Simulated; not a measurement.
## CrO$_{2}$ in the rutile structure (space group P4_2/mnm, No. 136; ferromagnetic)

Space group P4₂/mnm (No. 136); a = b = 4.416 Å, c = 2.936 Å, α = β = γ = 90.00°

| atom | site | symmetry | x | y | z |
|---|---|---|---|---|---|
| Cr | 2a | m.mm | 0.0000 | 0.0000 | 0.0000 |
| O | 4f | m.2m | 0.3030 | 0.3030 | 0.0000 |

All numbers come from plane-wave PAW DFT at the PBEsol+U (U_eff on d states: Cr 3.70 eV) level (unnamed code 420 eV), scalar-relativistic without spin-orbit coupling. Γ-centred 11×11×16 mesh, Fermi–Dirac width 0.05 eV.

| Quantity | Result |
|---|---|
| Volume per atom | 9.54 Å³ |
| Density | 4.87 g/cm³ |
| Band gap | zero |
| Magnetic state | ferromagnetic |
| Total energy | -1489.534 eV/atom (σ→0; compares only within this code and set-up) |

Real CrO$_{2}$ is a ferromagnet too; other magnetic orders were not compared here. No symmetry-breaking start was tried, so stability is untested.
